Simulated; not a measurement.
Data:

```yaml
crystal:
  lattice:
    - [4.57755, 0.00000, 0.00000]
    - [2.28877, 3.96427, 0.00000]
    - [2.28877, -1.32142, 3.91164]
  atoms:
    - { symbol: Cl, position: [0.00000, 0.00000, 0.00000] }
    - { symbol: Rb, position: [0.00000, 0.50000, 0.50000] }
```

No spin polarisation.

The values are results of r2SCAN, spin-orbit coupling left out, not measurements. Settings: 9×9×9 k-points, 0.05 eV Fermi–Dirac smearing.

Q: Predict the band gap, electron mass and valence-band top at Γ.

A: The band gap is 5.58 eV and the electron mass comes out as 0.43 mₑ (at Γ). The valence-band top at Γ (three highest levels, from the VBM) is 0.00, 0.00, -0.06 eV.

The cells carry an imposed strain or load. Effective masses come from finite differences of ±0.01 Å⁻¹. Whether these cells are dynamically stable was not tested. The cell was made from RbCl in the rock salt structure (space group Fm-3m, No. 225) by this change: biaxial strain −2.12 %, plane normal [111], relaxed out of plane.
